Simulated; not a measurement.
Take a 16-atom supercell of Os in the hcp (Mg type) structure (space group P6_3/mmc, No. 194) at its relaxed geometry as the base.

```
Os
1.0
    5.47669     0.00000    -4.31593
   -2.73835     4.74296     0.00000
    5.47669     0.00000     4.31593
Os
16
Direct
  0.70833   0.33333   0.45833
  0.70833   0.83333   0.45833
  0.95833   0.33333   0.70833
  0.95833   0.83333   0.70833
  0.20833   0.33333   0.95833
  0.20833   0.83333   0.95833
  0.45833   0.33333   0.20833
  0.45833   0.83333   0.20833
  0.04167   0.16667   0.29167
  0.04167   0.66667   0.29167
  0.29167   0.16667   0.54167
  0.29167   0.66667   0.54167
  0.54167   0.16667   0.79167
  0.54167   0.66667   0.79167
  0.79167   0.16667   0.04167
  0.79167   0.66667   0.04167
```

Level of theory: r2SCAN (plane waves to 500 eV, PAW, no spin-orbit coupling).

Base values:

| Property | Value |
|---|---|
| Mean distance from the defect site to its nearest host atoms | 2.68 Å |
| Pressure | 0.1 GPa |

Modification: one Os atom is replaced by Pb, atoms relaxed at fixed cell, starting from a slightly rattled geometry.

Tabulated Pauling electronegativity and covalent radius: Os 2.20, 1.44 Å; Pb 2.33, 1.46 Å.

Question: How does this affect the mean distance from the defect site to its nearest host atoms, pressure and largest displacement of a host atom from its site in the perfect cell?

Answer: The mean distance from the defect site to its nearest host atoms grows by 0.069 Å to 2.74 Å; the pressure rises by 14.1 GPa (0.1 GPa → 14.2 GPa); the largest displacement of a host atom from its site in the perfect cell amounts to 0.08 Å.

In so small a cell the defect repeats every few ångströms: this is an ordered compound, not a dilute defect. All final runs are without spin polarisation. The defect cell is not spin-polarised.

The program is a first-principles code.
